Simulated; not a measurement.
SrTe (Pm-3m, No. 221, 2 atoms in the cell; start mp-10653; a measured phase of this formula has another space group), treated with LDA (PAW).

Numerical settings: plane-wave cutoff 520 eV, 8×8×8 k mesh, Fermi–Dirac smearing 0.01 eV, scalar-relativistic PAW data made under PBE.

Cell (relaxed with PBEsol):

```cif
data_SrTe
_chemical_formula_sum 'Sr1 Te1'
_space_group_name_H-M_alt 'P 1'
_space_group_IT_number 1
_cell_length_a 4.01475
_cell_length_b 4.01475
_cell_length_c 4.01475
_cell_angle_alpha 90.000
_cell_angle_beta 90.000
_cell_angle_gamma 90.000
loop_
_space_group_symop_operation_xyz
  'x, y, z'
loop_
_atom_site_label
_atom_site_type_symbol
_atom_site_fract_x
_atom_site_fract_y
_atom_site_fract_z
_atom_site_occupancy
Sr1 Sr 0.00000 0.00000 0.00000 1
Te1 Te 0.50000 0.50000 0.50000 1
```

### Question
Predict the band gap and direct gap at Γ.

### Answer

band gap: 0.27 eV
direct gap at Γ: 1.43 eV

Note: cell and atoms aren't relaxed at this level (pressure -1.5 GPa).

Spin–orbit coupling is not included; it can close the smallest gap of 0.27 eV.

It cost very roughly 6 core-seconds of CPU time.

A start named mp-… is a Materials Project structure, which need not be a measured phase.
